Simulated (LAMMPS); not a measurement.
Mo at 1590 K and zero pressure, started from the melt, with several potentials, in cells of their own sizes. Real Mo is a bcc crystal at this temperature; the disordered states below are what short runs from the melt left.

Models:
- MEAM MoCoNiVFeAlCr_2nn.meam: classical MD, pair style meam, file MoCoNiVFeAlCr_2nn.meam (LAMMPS); Wang, J., Kwon, H., Kim, H.S. et al. A neural network model for high entropy alloy design. npj Comput Mater 9, 60 (2023).
- MEAM library.meam-Mo: classical MD, pair style meam, file library.meam (library.meam-Mo) (LAMMPS); Baskes, Phys Rev B, 46, 2727-2742 (1992)
- SNAP Mo_Chen_PRM2017.snap: MD with a machine-learned potential, pair style snap, file Mo_Chen_PRM2017.snap (LAMMPS)
- SNAP Mo_Zuo_JPCA2020.quadratic.snap: MD with a machine-learned potential, pair style snap, file Mo_Zuo_JPCA2020.quadratic.snap (LAMMPS); Y. Zuo, C. Chen, X, Li, Z. Deng, Y. Chen, J. Behler, G. Csányi, A. V. Shapeev, A. P. Thompson, M. A. Wood, S. P. Ong, "Performance and Cost Assessment of Machine Learning Interatomic Potentials" J. Phys. Chem. A 124, 4, 731-745 (2020)
- SNAP Mo_Zuo_JPCA2020.snap: MD with a machine-learned potential, pair style snap, file Mo_Zuo_JPCA2020.snap (LAMMPS); Y. Zuo, C. Chen, X, Li, Z. Deng, Y. Chen, J. Behler, G. Csányi, A. V. Shapeev, A. P. Thompson, M. A. Wood, S. P. Ong, "Performance and Cost Assessment of Machine Learning Interatomic Potentials" J. Phys. Chem. A 124, 4, 731-745 (2020)

```tsv
potential	state	volume	first peak of g(r)	coordination number	mean phonon frequency	rough cost (ms per atom and simulated ps)
MEAM MoCoNiVFeAlCr_2nn.meam	viscous melt or glass; no diffusion seen in 60 ps	16.562 ± 0.003 Å³/atom	2.75 Å, height 3.2	13.2 (counted to 3.74 Å)	6.0 THz	10 to 30
MEAM library.meam-Mo	slow or partial motion within 60 ps, no clear phase	18.78 ± 0.02 Å³/atom	2.63 Å, height 3.2	7.50 (counted to 3.22 Å)	6.3 THz	3 to 10
SNAP Mo_Chen_PRM2017.snap	slow or partial motion within 18 ps, no clear phase	17.30 ± 0.01 Å³/atom	2.79 Å, height 3.1	13.8 (counted to 3.90 Å)	4.6 THz	30 to 100
SNAP Mo_Zuo_JPCA2020.quadratic.snap	viscous melt or glass; no diffusion seen in 18 ps	25.52 ± 0.03 Å³/atom	2.56 Å, height 3.1	4.14 (counted to 3.22 Å)	7.0 THz	100 to 300
SNAP Mo_Zuo_JPCA2020.snap	disordered solid, at most partly crystallised	16.83 ± 0.02 Å³/atom	2.76 Å, height 3.3	13.9 (counted to 3.86 Å)	5.1 THz	100 to 300
```

Costs are rough: whole-run CPU time with set-up and analysis, from shared machines, in bands a factor of about three wide.

Caution (rows MEAM MoCoNiVFeAlCr_2nn.meam; MEAM library.meam-Mo; SNAP Mo_Zuo_JPCA2020.snap): enthalpy drifts during the constant-pressure average: a transition or slow ageing; fluctuation values are void.

Caution: the potential MEAM library.meam-Mo is a first-neighbour MEAM set with a 4 Å cutoff, used here without a parameter file and away from the static properties it was fitted to. Its open structure with only 7.5 neighbours is an artefact too: disordered molybdenum is close-packed, with far more neighbours.

Caution: the low-density, fourfold-coordinated state of SNAP Mo_Zuo_JPCA2020.quadratic.snap is an artefact of the potential, not a form of molybdenum. Its potential energy (-11.37 eV/atom at 1590 K) lies even below that of the same potential's bcc crystal at 0 K (-10.85 eV/atom).

States go by the mean squared displacement: a species diffuses where it passes 1.5 Å², still rises and gives D over 1e-6 cm²/s; a crystal has left its structure where atoms lie 0.35 Å off their sites on average or a cubic box changes its shape by 3 %, or the axial ratios of another lie 8 % off the starting cell's, which the potential's own relaxation can also do.

The ± values are statistical; the model's systematic error is not in them.
